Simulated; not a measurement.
# Effect of strain tensor (xx, yy, zz, yz, xz, xy) = (−0.54, −0.51, +1.19, +0.15, +0.10, −0.54) % on AlAs

The parent structure is AlAs in the zinc blende structure (space group F-43m, No. 216; a = 5.6743 Å). Axes: x, y, z lie along the cube axes.

Modification: strain tensor (xx, yy, zz, yz, xz, xy) = (−0.54, −0.51, +1.19, +0.15, +0.10, −0.54) %, atoms relaxed at fixed cell.

Level of theory: PBEsol/PAW, scalar-relativistic without spin-orbit coupling, earlier PAW set. k-mesh 10×10×10 (Γ-centred); smearing 0.05 eV (Fermi–Dirac).

```json
[
 {"quantity": "volume per atom", "base": "22.84 Å³", "changed": "22.87 Å³", "shift": "+0.03 Å³"},
 {"quantity": "space group", "base": "F-43m (No. 216)", "changed": "P1 (No. 1)", "shift": "–"},
 {"quantity": "energy relative to the base (free energy F)", "base": "0 meV/atom", "changed": "+1.3 meV/atom", "shift": "+1.3 meV/atom"},
 {"quantity": "pressure (mean of the normal stresses, compression positive)", "base": "0.01 GPa", "changed": "-0.09 GPa", "shift": "-0.10 GPa"},
 {"quantity": "band gap", "base": "1.34 eV", "changed": "1.24 eV", "shift": "-0.10 eV"},
 {"quantity": "gap character", "base": "–", "changed": "indirect, Γ → V", "shift": "–"},
 {"quantity": "smallest direct gap", "base": "1.91 eV", "changed": "1.82 eV", "shift": "-0.09 eV"},
 {"quantity": "valence-band top at Γ (three highest levels, from the VBM)", "base": "0.00, 0.00, 0.00 eV", "changed": "0.00, -0.10, -0.14 eV", "shift": "–"},
 {"quantity": "valley order (the lowest conduction-band minima on the path, energy above the VBM, named in the base's zone)", "base": "X along ⟨100⟩ 1.34 eV; Γ 1.91 eV; L along ⟨111⟩ 2.06 eV", "changed": "X along [100] 1.24 eV; X along [010] 1.24 eV; X along [001] 1.32 eV; Γ 1.82 eV", "shift": "–"},
 {"quantity": "stress (xx, yy, zz, yz, xz, xy; compression positive)", "base": "–", "changed": "(0.23, 0.22, -0.73, -0.15, -0.10, 0.57) GPa", "shift": "–"}
]
```

Cost of the whole job for the changed cell (relaxation, final SCF and bands): very roughly 3 core-minutes.

Whether these cells are dynamically stable was not tested. k-point labels follow each cell's own Brillouin zone.
